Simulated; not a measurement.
Input and output of a self-consistent single point for PbS2 (I4/mcm, 6 atoms in the cell) (unnamed code)

Method: LDA (PW92), PAW files made with PBE (plane waves; the unnamed code).

This input was run:

Unnamed-code input:
```yaml
crystal:
  lattice:
    - [-3.07496500, 3.07496500, 3.77660000]
    - [3.07496500, -3.07496500, 3.77660000]
    - [3.07496500, 3.07496500, -3.77660000]
  atoms:
    - { symbol: Pb, position_ang: [0.00000000, -0.00000000, 5.66490000] }
    - { symbol: Pb, position_ang: [0.00000000, 0.00000000, 1.88830000] }
    - { symbol: S, position_ang: [3.80699117, 0.73202617, -0.00000000] }
    - { symbol: S, position_ang: [-0.73202617, 2.34293883, 3.77660000] }
    - { symbol: S, position_ang: [2.34293883, 0.73202617, 3.77660000] }
    - { symbol: S, position_ang: [0.73202617, 2.34293883, -0.00000000] }
kpoints:
  mp_grid:
    grid: [4, 4, 4]
hamiltonian:
  xc: lda
  pseudopotentials:
    paw: { folder: ./paw }
    kind: paw
scf:
  occupations:
    method: fermi_dirac
    width: 0.0037 Ry
output:
  forces: true
  eigenvalues: true
  stress: true
```

Output (repeated stretches shortened):

```
WARN basis.ecutwfc = 420 eV, the default
WARN dft: RAYON_NUM_THREADS=1 ignored (pool sized by the plan → 1); use --threads N
Pseudopotentials: kind: paw
Pseudopotential: Pb, paw, valence charge 14
Pseudopotential: S, paw, valence charge 6
Crystal: 6 atoms, lattice volume = 142.837 Å³
Basis set: ecut = 420 eV, 2821 PW (Γ)
Bands: 32, of which v1, the nominal top of the filled ones, is band 26 counted from 1 (25 counted from 0)
Symmetry: 16 space group operations
Space group: I4/mcm (ITA 140), of the structure as read, at distance tolerance 5.2e-5 Å
k-points: 13 of 64
PAW frozen core: Pb, regenerated for the run's functional, and the local potential with it
PAW frozen core: S, regenerated for the run's functional, and the local potential with it
Initial density: superposition of atomic densities (chi_scale 0.1, normalization cell, long waves kept (reshape's long-wave potential 0.00 eV rms))
Initial wavefunctions: pseudopotential atomic-orbital guess
Eigensolver: davidson
Functional: x = slater, c = lda
SCF iter   1: F=—  HF=-26688.597179 eV  |F-HF|=—  |Δ(HF+E_count)|=         —  Δρ=3.19e-2  dr2=1.27e0  ethr=3.10e-3  ⟨swp⟩=8.5  Hψ=2076  notcnv=0
all-band conjugate gradients solve this SCF's bands
preconditioner: auto → Kerker (q_TF=auto, 2.305 Å⁻¹)
SCF iter   2: F=—  HF=-26688.330144 eV  |F-HF|=—  |Δ(HF+E_count)|=   2.67e-1  Δρ=1.74e-2  dr2=3.86e-1  ethr=2.44e-3  ⟨swp⟩=1.0  Hψ=520  notcnv=0  defer=1
preconditioner: auto → Resta (q_TF=auto, 2.305 Å⁻¹)
SCF iter   3: F=—  HF=-26688.229971 eV  |F-HF|=—  |Δ(HF+E_count)|=   1.00e-1  Δρ=1.99e-3  dr2=4.55e-3  ethr=7.42e-4  ⟨swp⟩=2.8  Hψ=592  notcnv=0  defer=13
SCF iter   4: F=—  HF=-26688.231508 eV  |F-HF|=—  |Δ(HF+E_count)|=   1.54e-3  Δρ=4.89e-4  dr2=2.86e-4  ethr=8.76e-6  ⟨swp⟩=3.8  Hψ=978  notcnv=0  defer=13
SCF iter   5: F=—  HF=-26688.231508 eV  |F-HF|=—  |Δ(HF+E_count)|=   4.21e-7  Δρ=1.37e-4  dr2=2.65e-5  ethr=5.50e-7  ⟨swp⟩=2.1  Hψ=738  notcnv=0  defer=13
SCF iter   6: F=—  HF=-26688.231502 eV  |F-HF|=—  |Δ(HF+E_count)|=   6.11e-6  Δρ=3.01e-5  dr2=1.28e-6  ethr=5.11e-8  ⟨swp⟩=3.0  Hψ=771  notcnv=0  defer=13
SCF iter   7: F=-26688.231502 eV  HF=-26688.231502 eV  |F-HF|=2.18e-9  |Δ(HF+E_count)|=   3.89e-8  Δρ=4.76e-6  dr2=4.58e-8  ethr=1.92e-10  ⟨swp⟩=11.3  Hψ=2179  notcnv=0
SCF 1 converged in 7 iterations: F = -26688.231502 eV  dr2 = 4.58e-8
SCF converged after 7 iterations
Free energy (F): -26688.231502 eV
Harris-Foulkes:  -26688.231502 eV  (|F-HF|=2.18e-9)
Internal energy: -26688.226468 eV  (E = F + TS)
E sigma→0 (E₀):  -26688.228985 eV
Entropy (-TS):   -0.005034 eV (-0.839 meV/atom)
Fermi energy:    7.977871 eV
--- Per-component energies (eV) ---
  E_band       = -127.973975
  E_kinetic    = 1004.006751
  E_local      = -2651.658077  (includes V_loc(G=0)·N_el)
  E_nonlocal   = 761.183415
  E_hartree    = 971.291559
  E_xc         = -760.897633
  E_vxc        = -608.316922  (∫ρ·V_xc dr)
  E_paw        = -22480.810363  (= ΣΔE_a)
  E_vpaw       = -575.766017  (= ΣTr[D̂ρ^β])
  E_aug_tail   = -0.000014  (compensation charges beyond the density's cutoff)
  E_ewald      = -3531.799648
  E_core_change = 0.457543  (= ΣΔE_core)
  E_smearing   = -0.005034  (= −TS)
  E_closure    = 0.000000  (closes the sum)
  Σ components = -26688.231502   (vs F -26688.231502, Δ=0.00e0)
--- Forces (eV/Å), atoms counted from 1 ---
  atom   1  Pb    -0.00000000     0.00000000     0.00000000
  atom   2  Pb    -0.00000000     0.00000000     0.00000000
  atom   3  S      0.13356757     0.13356757     0.00000000
  atom   4  S     -0.13356757    -0.13356757     0.00000000
  atom   5  S     -0.13356757     0.13356757    -0.00000000
  atom   6  S      0.13356757    -0.13356757     0.00000000
  max |Σ_I F_I| component: 5.55e-17 eV/Å
--- Stress (GPa, compression-positive) ---
       -3.500925       0.000000       0.000000
        0.000000      -3.500925       0.000000
       -0.000000      -0.000000      -3.797320
  P = ⅓ Tr σ = -3.5997 GPa (-35.997 kbar)
  The stress holds the Pulay correction. Without it, at fixed plane waves, as pw.x and ABINIT print it: P = -3.6369 GPa
--- Band table (eV; the first three rows and the last of 13) ---
  k-point 0: bands = ["-9.1022", "-9.0873", "-9.0873", "-9.0425", "-9.0056", "-8.9906", "-8.9906", "-8.9874", "-8.9687", "-8.9470", "-7.6148", "-6.6261", "-2.8706", "-2.8706", "-0.9458", "0.4043", "2.8034", "3.4203", "3.4203", "3.4515", "3.8241", [...]
  k-point 1: bands = ["-9.1135", "-9.0984", "-9.0667", "-9.0241", "-8.9995", "-8.9961", "-8.9957", "-8.9900", "-8.9841", "-8.9500", "-7.4002", "-6.7059", "-3.3757", "-2.9996", "-0.4837", "0.0444", "2.4522", "2.9836", "3.0461", "3.8131", "4.6274", [...]
  k-point 2: bands = ["-9.1380", "-9.0952", "-9.0443", "-9.0073", "-9.0054", "-9.0040", "-9.0014", "-8.9908", "-8.9892", "-8.9512", "-7.1349", "-6.7743", "-3.9461", "-3.1237", "-0.2328", "0.2834", "2.4183", "2.5636", "3.0726", "3.2873", "4.9785", [...]
  k-point 12: bands = ["-9.0867", "-9.0618", "-9.0511", "-9.0511", "-9.0218", "-9.0018", "-9.0018", "-8.9795", "-8.9735", "-8.9676", "-7.2020", "-6.7283", "-3.2130", "-3.2130", "-1.1412", "-1.0799", "2.2839", "2.9712", "3.6609", "3.6609", "5.1475", [...]
```

The run converged in 7 iterations.

The starting cell comes from a database of computed structures (which also holds hypothetical and non-ambient phases and stackings), without a prior relaxation at this level. Spin-orbit coupling is off. With a pressure of about -4 GPa the cell is away from its equilibrium volume at this level. The unnamed code's pressure includes its estimate of the finite-basis (Pulay) stress. The run gives no clean gap (levels at the Fermi energy touch, overlap or are partly filled at this smearing), which alone does not show that the compound is a metal.
